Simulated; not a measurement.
Start from HfN in the rock salt structure (space group Fm-3m, No. 225; relaxed with 0.1 eV smearing).

```
HfN
1.0
    0.00000     2.27408     2.27408
    2.27408     0.00000     2.27408
    2.27408     2.27408     0.00000
Hf N
1 1
Direct
  0.00000   0.00000   0.00000
  0.50000   0.50000   0.50000
```

Cartesian axes are those of the cell as printed.

Calculations: Kohn–Sham DFT with the PBE functional, run with PAW and 420 eV plane waves, no spin-orbit coupling.

Before the change:

- Shortest interatomic distance: 2.274 Å
- Pressure: 0.0 GPa

One thing is altered: tensor shear ε_xy = +1.71 % (engineering shear γ = 0.0342); the atoms relax in the strained cell.

**Question.** Estimate the effect on the energy relative to the base.

**Answer.** The energy goes up by 5.1 meV/atom.

**Question.** What does the calculation give for the shortest interatomic distance after the change?

**Answer.** The shortest interatomic distance stays 2.274 Å.

**Question.** Estimate the effect on the pressure.

**Answer.** The pressure (mean of the normal stresses, compression positive) is nearly the same (0.0 GPa against 0.1 GPa).

Whether these cells are dynamically stable was not tested. The final runs are not spin-polarised. An odd electron count without spin: HfN.
